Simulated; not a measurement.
Output of an unnamed-code run (abridged):

```
WARN dft: RAYON_NUM_THREADS=1 ignored (pool sized by the plan → 1); use --threads N
Pseudopotentials: kind: paw
Pseudopotential: Al, paw, valence charge 3
Pseudopotential: Fe, paw, valence charge 16
Crystal: 4 atoms, lattice volume = 47.414 Å³
Basis set: ecut = 420 eV, 941 PW (Γ)
Bands: 38, of which v1, the nominal top of the filled ones, is band 26 counted from 1 (25 counted from 0)
Symmetry: 48 space group operations
Space group: Fm-3m (ITA 225), of the structure as read, at distance tolerance 3.6e-5 Å
Magnetic group: BNS 225.116 (UNI 1618), of the structure as read, at distance tolerance 3.6e-5 Å
k-points: 47 of 1000
PAW frozen core: Al, regenerated for the run's functional, and the local potential with it
PAW frozen core: Fe, regenerated for the run's functional, and the local potential with it
Initial density: superposition of atomic densities (chi_scale 0.1, normalization cell)
Starting moments: Σ|m| = 12 μB on 3 of 4 sites
Initial wavefunctions: pseudopotential atomic-orbital guess
Eigensolver: davidson
Functional: x = slater, c = lda
SCF iter   1: F=—  HF=-13775.093283 eV  |F-HF|=—  |Δ(HF+E_count)|=         —  Δρ=2.32e-1 (↑2.32e-1 ↓1.27e-1)  dr2=4.66e0  dr2_m=1.36e1  M=5.689 μB ∫|m|=5.935 μB  β_m=0.30  ethr=3.10e-3  ⟨swp⟩=6.3  Hψ=13371  notcnv=0  defer=9
Mixer restart at iter 1: flushing history
all-band conjugate gradients solve this SCF's bands
preconditioner: auto → Kerker (q_TF=auto, 2.762 Å⁻¹)
spin=Collinear: Kerker preconditioning applied to the charge; magnetization (m = ρ↑ − ρ↓) channel mixes plain (no charge-response kernel on spin).
SCF iter   2: F=—  HF=-13772.017871 eV  |F-HF|=—  |Δ(HF+E_count)|=    3.08e0  Δρ=1.06e-1 (↑1.06e-1 ↓8.64e-2)  dr2=3.72e-1  dr2_m=3.93e0  M=6.371 μB ∫|m|=6.673 μB  β_m=0.44  ethr=3.10e-3  ⟨swp⟩=2.5  Hψ=6434  notcnv=0  defer=232
SCF iter   3: F=—  HF=-13772.988399 eV  |F-HF|=—  |Δ(HF+E_count)|=   9.71e-1  Δρ=4.95e-2 (↑4.95e-2 ↓4.79e-2)  dr2=1.48e-1  dr2_m=1.01e0  M=6.060 μB ∫|m|=6.435 μB  β_m=0.62  ethr=7.30e-4  ⟨swp⟩=2.4  Hψ=5635  notcnv=0  defer=232
SCF iter   4: F=—  HF=-13773.471150 eV  |F-HF|=—  |Δ(HF+E_count)|=         —  Δρ=1.15e-2 (↑6.20e-3 ↓1.15e-2)  dr2=1.61e-1  dr2_m=1.12e-2  M=5.790 μB ∫|m|=6.234 μB  β_m=0.62  ethr=2.91e-4  ⟨swp⟩=2.3  Hψ=6130  notcnv=0  defer=236
Mixer restart at iter 4: flushing history
SCF iter   5: F=—  HF=-13773.438204 eV  |F-HF|=—  |Δ(HF+E_count)|=   3.29e-2  Δρ=7.83e-3 (↑7.83e-3 ↓4.97e-3)  dr2=3.02e-2  dr2_m=1.23e-2  M=5.734 μB ∫|m|=6.165 μB  β_m=0.79  ethr=2.91e-4  ⟨swp⟩=2.1  Hψ=5128  notcnv=0  defer=235
SCF iter   6: F=—  HF=-13773.426649 eV  |F-HF|=—  |Δ(HF+E_count)|=   1.16e-2  Δρ=4.63e-3 (↑2.65e-3 ↓4.63e-3)  dr2=2.51e-2  dr2_m=6.94e-4  M=5.725 μB ∫|m|=6.155 μB  β_m=0.77  ethr=5.93e-5  ⟨swp⟩=2.0  Hψ=7096  notcnv=0  defer=238
SCF iter   7: F=—  HF=-13773.423367 eV  |F-HF|=—  |Δ(HF+E_count)|=   3.28e-3  Δρ=3.54e-3 (↑3.54e-3 ↓1.37e-3)  dr2=6.90e-3  dr2_m=6.19e-4  M=5.705 μB ∫|m|=6.125 μB  β_m=0.83  ethr=4.92e-5  ⟨swp⟩=2.1  Hψ=5812  notcnv=0  defer=238
SCF iter   8: F=—  HF=-13773.423387 eV  |F-HF|=—  |Δ(HF+E_count)|=   2.02e-5  Δρ=2.05e-3 (↑2.05e-3 ↓7.45e-4)  dr2=2.24e-3  dr2_m=2.20e-4  M=5.702 μB ∫|m|=6.122 μB  β_m=0.72  ethr=1.35e-5  ⟨swp⟩=2.2  Hψ=4814  notcnv=0  defer=238
SCF iter   9: F=—  HF=-13773.422974 eV  |F-HF|=—  |Δ(HF+E_count)|=   4.13e-4  Δρ=5.80e-4 (↑5.80e-4 ↓2.90e-4)  dr2=1.94e-4  dr2_m=2.64e-5  M=5.717 μB ∫|m|=6.138 μB  β_m=0.75  ethr=4.39e-6  ⟨swp⟩=2.3  Hψ=5371  notcnv=0  defer=238
SCF iter  10: F=—  HF=-13773.422948 eV  |F-HF|=—  |Δ(HF+E_count)|=   2.53e-5  Δρ=1.50e-4 (↑1.50e-4 ↓1.14e-4)  dr2=1.89e-5  dr2_m=2.55e-6  M=5.715 μB ∫|m|=6.137 μB  β_m=0.88  ethr=3.81e-7  ⟨swp⟩=2.0  Hψ=4195  notcnv=0  defer=238
SCF iter  11: F=—  HF=-13773.422944 eV  |F-HF|=—  |Δ(HF+E_count)|=   4.49e-6  Δρ=2.60e-5 (↑1.74e-5 ↓2.60e-5)  dr2=7.33e-7  dr2_m=2.60e-8  M=5.715 μB ∫|m|=6.137 μB  β_m=0.94  ethr=3.71e-8  ⟨swp⟩=2.4  Hψ=5006  notcnv=0  defer=238
SCF iter  12: F=—  HF=-13773.422944 eV  |F-HF|=—  |Δ(HF+E_count)|=   2.78e-8  Δρ=1.55e-5 (↑1.09e-5 ↓1.55e-5)  dr2=2.98e-7  dr2_m=3.35e-9  M=5.715 μB ∫|m|=6.137 μB  β_m=0.96  ethr=1.44e-9  ⟨swp⟩=1.2  Hψ=3617  notcnv=0  defer=238
SCF iter  13: F=—  HF=-13773.422944 eV  |F-HF|=—  |Δ(HF+E_count)|=   2.90e-8  Δρ=3.12e-6 (↑2.01e-6 ↓3.12e-6)  dr2=9.29e-9  dr2_m=3.51e-10  M=5.715 μB ∫|m|=6.137 μB  β_m=0.98  ethr=5.84e-10  ⟨swp⟩=2.0  Hψ=4287  notcnv=0  defer=238
SCF iter  14: F=-13773.422944 eV  HF=-13773.422944 eV  |F-HF|=1.22e-9  |Δ(HF+E_count)|=  2.87e-10  Δρ=1.13e-6 (↑7.32e-7 ↓1.13e-6)  dr2=1.31e-9  dr2_m=6.54e-11  M=5.715 μB ∫|m|=6.137 μB  ethr=1.82e-11  ⟨swp⟩=6.6  Hψ=12405  notcnv=0
SCF 1 converged in 14 iterations: F = -13773.422944 eV  dr2 = 1.31e-9
SCF converged after 14 iterations
Magnetization: 5.7154 μB (28.3577 up, 22.6423 down)
Absolute magnetization: 6.1367 μB (∫|ρ↑−ρ↓|, with the PAW one-centre terms)
Spin contamination: 0.0965 ħ² per cell (⟨S²⟩ above its minimum at these occupations)
Per-site moments (μB) at R_I (Å): [(-0.06194720474298936, 1.0262317896406834), (2.3329065727236915, 1.0262317896406834), (1.7699490654629886, 1.0262317896406836), (1.7699490654629886, 1.0262317896406834)]
Free energy (F): -13773.422944 eV
Harris-Foulkes:  -13773.422944 eV  (|F-HF|=1.22e-9)
Internal energy: -13773.291303 eV  (E = F + TS)
E sigma→0 (E₀):  -13773.357124 eV
Entropy (-TS):   -0.131640 eV (-32.910 meV/atom)
Fermi energy:    15.609069 eV
--- Per-component energies (eV) ---
  E_band       = -727.420686
  E_kinetic    = 1081.229058
  E_local      = -7428.935574  (includes V_loc(G=0)·N_el)
  E_nonlocal   = 678.217597
  E_hartree    = 3164.216199
  E_xc         = -392.044468
  E_vxc        = -485.734095  (∫ρ·V_xc dr)
  E_paw        = -4360.701369  (= ΣΔE_a)
  E_vpaw       = -900.631046  (= ΣTr[D̂ρ^β])
  E_aug_tail   = 0.002412  (compensation charges beyond the density's cutoff)
  E_ewald      = -6516.535481
  E_core_change = 1.260324  (= ΣΔE_core)
  E_smearing   = -0.131640  (= −TS)
  E_closure    = -0.000000  (closes the sum)
  Σ components = -13773.422944   (vs F -13773.422944, Δ=0.00e0)
--- Forces (eV/Å), atoms counted from 1 ---
  atom   1  Al    -0.00000000     0.00000000     0.00000000
   [... zero for the other atoms too ...]
  max |Σ_I F_I| component: 2.78e-17 eV/Å
--- Stress (GPa, compression-positive) ---
      -14.870998       0.000000       0.000000
       -0.000000     -14.870998      -0.000000
        0.000000       0.000000     -14.870998
  P = ⅓ Tr σ = -14.8710 GPa (-148.710 kbar)
  The stress holds the Pulay correction. Without it, at fixed plane waves, as pw.x and ABINIT print it: P = -15.0153 GPa
--- Band table (eV; the first three rows and the last of 94) ---
  k-point 0 ↑: bands = ["-71.7455", "-71.1838", "-71.1732", "-38.1853", "-38.1853", "-38.1853", "-37.6547", "-37.6547", "-37.6547", "-37.5911", "-37.5911", "-37.5911", "6.0235", "11.6218", "11.6218", "12.0889", "12.0889", "12.0889", "12.8485", [...]
  k-point 1 ↑: bands = ["-71.7453", "-71.1836", "-71.1735", "-38.1860", "-38.1860", "-38.1853", "-37.6529", "-37.6529", "-37.6512", "-37.5948", "-37.5921", "-37.5921", "6.1676", "11.6066", "11.6066", "12.0076", "12.1892", "12.1892", "12.8418", [...]
  k-point 2 ↑: bands = ["-71.7447", "-71.1833", "-71.1745", "-38.1878", "-38.1878", "-38.1852", "-37.6481", "-37.6481", "-37.6424", "-37.6046", "-37.5952", "-37.5952", "6.5921", "11.6109", "11.6109", "11.7857", "12.4024", "12.4024", "12.7256", [...]
  k-point 46 ↓: bands = ["-69.1949", "-69.1933", "-69.0983", "-35.8370", "-35.7940", "-35.7512", "-35.7450", "-35.6750", "-35.6733", "-35.5594", "-35.5358", "-35.5178", "9.9395", "11.1293", "11.7366", "12.1759", "13.8955", "14.2388", "14.3727", [...]
```

The structure:

```xyz
4
Lattice="0.0000 2.8727 2.8727 2.8727 0.0000 2.8727 2.8727 2.8727 0.0000" Properties=species:S:1:pos:R:3 pbc="T T T"
Al     0.0000     0.0000     0.0000
Fe     2.8727     2.8727     2.8727
Fe     1.4364     1.4364     1.4364
Fe     4.3091     4.3091     4.3091
```
Moments meant for the start (each program seeds them in its own way; μB, in the order of the atoms Al Fe Fe Fe): 0.0 4.0 4.0 4.0.

Question: Write an input that gives this output.

Answer: Other spellings and defaults could give the same log, and not every line can be read from it. The input that was run (DFT, LDA (PW92), plane waves, default PAW files made with PBE):

Unnamed-code input:
```yaml
# AlFe3
crystal:
  lattice:
    - [0.00000000, 2.87270400, 2.87270400]
    - [2.87270400, 0.00000000, 2.87270400]
    - [2.87270400, 2.87270400, 0.00000000]
  atoms:
    - { symbol: Al, position_ang: [0.00000000, 0.00000000, 0.00000000] }
    - { symbol: Fe, position_ang: [2.87270400, 2.87270400, 2.87270400], spin: 4.0 }
    - { symbol: Fe, position_ang: [1.43635200, 1.43635200, 1.43635200], spin: 4.0 }
    - { symbol: Fe, position_ang: [4.30905600, 4.30905600, 4.30905600], spin: 4.0 }
basis:
  ecutwfc: 420.0
kpoints:
  mp_grid: { grid: [10, 10, 10] }
hamiltonian:
  xc: lda
  pseudopotentials: { kind: paw }
magnetization:
  spin_polarized: true
scf:
  occupations: { method: fermi_dirac, width: 0.1 }
output:
  forces: true
  eigenvalues: true
  stress: true
```

The starting cell comes from a database of computed structures (which also holds hypothetical and non-ambient phases and stackings), without a prior relaxation at this level. Its lattice was rescaled by up to half a per cent. The magnetic order is the one reached from the typed start; others were not searched systematically. With a pressure of about -15 GPa the cell is away from its equilibrium volume at this level. The unnamed code's pressure includes its estimate of the finite-basis (Pulay) stress.

The unnamed code is a program for electronic structure.
